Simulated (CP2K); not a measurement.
A relaxation of the atoms of Si2SnO6 (P1, 18 atoms in the cell) with CP2K.

Level of theory: LDA (Pade form), GPW, DZVP-MOLOPT-SR-GTH basis, GTH-PADE potentials (GTH_POTENTIALS) (CP2K 2026.2).

The input file:

```
&GLOBAL
  PROJECT calc
  RUN_TYPE GEO_OPT
  PRINT_LEVEL MEDIUM
&END GLOBAL
&FORCE_EVAL
  METHOD Quickstep
  STRESS_TENSOR ANALYTICAL
  &DFT
    BASIS_SET_FILE_NAME BASIS_MOLOPT
    POTENTIAL_FILE_NAME GTH_POTENTIALS
    &QS
      METHOD GPW
      EPS_DEFAULT 1E-10
      EXTRAPOLATION USE_GUESS
    &END QS
    &MGRID
      CUTOFF 450
      REL_CUTOFF 60
      NGRIDS 4
    &END MGRID
    &SCF
      SCF_GUESS ATOMIC
      EPS_SCF 0.001
      MAX_SCF 100
      ADDED_MOS 16
      &DIAGONALIZATION
        ALGORITHM STANDARD
      &END DIAGONALIZATION
      &MIXING
        METHOD BROYDEN_MIXING
        ALPHA 0.4
        NBUFFER 12
        BETA 1
      &END MIXING
      &SMEAR ON
        METHOD GAUSSIAN
        SIGMA [eV] 0.05
      &END SMEAR
    &END SCF
    &KPOINTS
      SCHEME MONKHORST-PACK 5 5 6
      GAMMA_CENTERED T
    &END KPOINTS
    &XC
      &XC_FUNCTIONAL PADE
      &END XC_FUNCTIONAL
    &END XC
    &PRINT
      &MO
        EIGENVALUES T
        OCCUPATION_NUMBERS T
        NDIGITS 8
        FILENAME mo
        &EACH
          QS_SCF 0
        &END EACH
        ADD_LAST NUMERIC
      &END MO
      &MULLIKEN ON
      &END MULLIKEN
    &END PRINT
  &END DFT
  &SUBSYS
    &CELL
      ABC 6.59332700 6.59332703 5.35620040
      ALPHA_BETA_GAMMA 104.21446490 104.21446062 85.27606850
      PERIODIC XYZ
    &END CELL
    &COORD
      Si       1.28015439     2.14564080     1.26914390
      Si       4.52350170     3.10178981     3.83268178
      Si       4.18821877     4.80973337     1.22815605
      Si       1.67757097     0.52689004     3.85863368
      Sn       0.86672898     5.54686682     1.30398710
      Sn       4.91268841    -0.16820181     3.69324332
      O        2.42809196     2.32391436     0.19070103
      O        3.37088531     2.92716109     4.75993714
      O        3.95319595     3.72481941     2.39301773
      O        1.80700250     1.69387198     2.65677286
      O        0.56274307     3.70175049     1.48920491
      O        5.30501298     1.78165793     3.45316804
      O        2.81378145     5.76926133     0.95646893
      O        3.07538063    -0.35042595     4.13510221
      O        0.40142459    -0.46505706     3.24825910
      O        5.40596491     5.78464247     1.84967884
      O        5.61681232     4.33800539     4.34371712
      O        0.20066778     1.04680897     0.77920836
    &END COORD
    &KIND Si
      BASIS_SET DZVP-MOLOPT-SR-GTH
      POTENTIAL GTH-PADE-q4
    &END KIND
    &KIND Sn
      BASIS_SET DZVP-MOLOPT-SR-GTH
      POTENTIAL GTH-PADE-q4
    &END KIND
    &KIND O
      BASIS_SET DZVP-MOLOPT-SR-GTH
      POTENTIAL GTH-PADE-q6
    &END KIND
  &END SUBSYS
  &PRINT
    &FORCES ON
    &END FORCES
    &STRESS_TENSOR ON
    &END STRESS_TENSOR
  &END PRINT
&END FORCE_EVAL
&MOTION
  &GEO_OPT
    OPTIMIZER BFGS
    MAX_ITER 60
    MAX_FORCE 6E-4
    RMS_FORCE 4E-4
  &END GEO_OPT
  &PRINT
    &CELL ON
    &END CELL
    &RESTART OFF
    &END RESTART
    &RESTART_HISTORY OFF
    &END RESTART_HISTORY
  &END PRINT
&END MOTION
```

Output (repeated stretches shortened):

```
 SCF WAVEFUNCTION OPTIMIZATION

  Step     Update method      Time    Convergence         Total energy    Change
     1 NoMix/Diag. 0.40E+00      -     1.62682289      -216.3839590278 -2.16E+02
     2 Broy./Diag. 0.40E+00      -     0.22153880      -201.7487399428  1.46E+01
     3 Broy./Diag. 0.40E+00      -     0.08207635      -215.0155538212 -1.33E+01
     4 Broy./Diag. 0.40E+00      -     0.05894655      -216.1083767552 -1.09E+00
     5 Broy./Diag. 0.40E+00      -     0.01515343      -215.8792358533  2.29E-01
     6 Broy./Diag. 0.40E+00      -     0.00741649      -215.9601924995 -8.10E-02
     7 Broy./Diag. 0.40E+00      -     0.00405489      -215.9001044688  6.01E-02
     8 Broy./Diag. 0.40E+00      -     0.00064818      -215.9140602038 -1.40E-02
  *** SCF run converged in     8 steps ***

  Overlap energy of the core charge distribution:               0.00000129604129
  Self energy of the core charge distribution:               -548.09599750979089
  Core Hamiltonian energy:                                    154.76560371167557
  Hartree energy:                                             226.62464236337823
  Exchange-correlation energy:                                -49.20831006508008
  Smearing free energy correction:                             -0.00000000000000
  Fermi energy:                                                 0.13917229904539

  Total energy:                                              -215.91406020377588
  Total energy (extrapolated to sigma->0):                   -215.91406020377588

                     Mulliken Population Analysis

   [... lines left out ...]
  Fermi energy:                                                 0.14203934471969
  Total energy:                                              -215.95446141108559
  Fermi energy:                                                 0.14492780781645
  Total energy:                                              -215.97335575320977
 ***                    GEOMETRY OPTIMIZATION COMPLETED                      ***
  Fermi energy:                                                 0.14492780781645
  Total energy:                                              -215.97335575320977
   [... lines left out ...]
      16     O        3          6.607469                             -0.607469
      17     O        3          6.607555                             -0.607555
      18     O        3          6.607641                             -0.607641
 # Total charge                             96.000000                  0.000000

 ENERGY| Total FORCE_EVAL ( QS ) energy [hartree]           -215.973355753209773
```

The run met its own thresholds, but EPS_SCF 0.001 is loose: in the first SCF cycle above, the last step still changed the energy by 0.014 hartree. The total energy is therefore not converged to the digits printed, and the gap, pressure and forces are approximate too. A tighter EPS_SCF is needed before comparing energies.

Summary of the result:
- Free energy E − TS: -5876.9344 eV
- Top of the valence band (on the code's own zero): 2.48 eV
- Gap on the k-point mesh: 3.21 eV
- Pressure: -3.47 GPa
- Largest force (vector length): 0.019 eV/Å
- Relaxation steps: 17

The starting cell comes from a database of computed structures (which also holds hypothetical and non-ambient phases and stackings), without a prior relaxation at this level. For this run, on top of that: atoms moved at random. Values carry the incompleteness of an atom-centred basis.

Cost on one core of a shared machine: roughly 30 min.
